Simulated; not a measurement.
# Pressure series in AgI

The reference is AgI in the rock salt structure (space group Fm-3m, No. 225; a = 6.158 Å; a model cell, its experimental status unchecked).

Cell and atoms are relaxed at each pressure.

All numbers come from PBE, scalar-relativistic without spin-orbit coupling.

Notes on the quantities. enthalpy: H = E + PV relative to the base's energy.

| change | enthalpy | lattice parameter a | band gap |
|---|---|---|---|
| base | – | 6.158 Å | 0.72 eV |
| pressure −2 GPa | -0.38 eV/atom | 6.304 Å | 0.90 eV |
| pressure −1 GPa | -0.19 eV/atom | 6.223 Å | 0.80 eV |
| pressure 0.9 GPa | +0.16 eV/atom | 6.108 Å | 0.66 eV |
| pressure 2.1 GPa | +0.37 eV/atom | 6.052 Å | 0.58 eV |
| pressure 4.5 GPa | +0.78 eV/atom | … | 0.45 eV |
| pressure 9 GPa | +1.49 eV/atom | 5.827 Å | 0.25 eV |
| pressure 15 GPa | +2.39 eV/atom | 5.701 Å | zero |
| pressure 22.5 GPa | +3.44 eV/atom | 5.583 Å | zero |
| pressure 30 GPa | +4.43 eV/atom | … | zero |

**Question.** Complete the table.

**Answer.** 
- pressure 4.5 GPa, lattice parameter a: 5.958 Å
- pressure 30 GPa, lattice parameter a: 5.492 Å

The mesh was chosen for an insulator and is coarse for the gapless case. Spin-orbit coupling, missing from the scalar runs, can matter with I. Load acts through the strain it causes; cell and atoms are relaxed under it. Whether these cells are dynamically stable was not tested. Competing high-pressure phases were not computed. All final runs are without spin polarisation. Gaps under 0.05 eV, about the width of the smearing, are given as zero. This is not the structure that AgI has at room temperature and ambient pressure. The zero or small gap of AgI under pressure 9 GPa, AgI under pressure 15 GPa, AgI under pressure 22.5 GPa and AgI under pressure 30 GPa can change with the level of theory.
